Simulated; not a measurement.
Base system: LiCl in the rock salt structure (space group Fm-3m, No. 225; a = 5.150 Å). Axes: x, y, z lie along the cube axes.

Structures relaxed with PBE (plane waves to 420 eV, PAW, scalar-relativistic without spin-orbit coupling).

Base:

Simulated powder pattern, Cu Kα1, λ = 1.54056 Å (kinematic, ideal powder, no thermal factors, no anomalous dispersion; the 8 strongest lines at most, above 2 %, up to 2θ = 90°):

```csv
2θ (°),I/Imax (%),hkl
30.03,100,(111)
34.81,85,(200)
50.05,53,(220)
59.48,31,(311)
62.41,17,(222)
73.49,7.8,(400)
81.37,13,(331)
83.96,22,(420)
```

Now apply this change: uniaxial strain ε_zz = −3.00 %, all other strain components held at zero, atoms relaxed at fixed cell.

After the change:

Simulated powder pattern, Cu Kα1, λ = 1.54056 Å (kinematic, ideal powder, no thermal factors, no anomalous dispersion; the 8 strongest lines at most, above 2 %, up to 2θ = 90°):

```
2θ (°)  I/Imax (%)    hkl
------  ----------  -----
30.35          100  (111)
34.81           58  (200)
35.92           26  (002)
50.05           18  (220)
50.89           34  (202)
59.66           21  (311)
61.14          9.9  (113)
63.13           17  (222)
```

The indices refer to the base's conventional cell; one index is shown for lines that coincide. The space group is now I4/mmm (No. 139).

No phonon test of stability was made.

The program is an electronic-structure code.
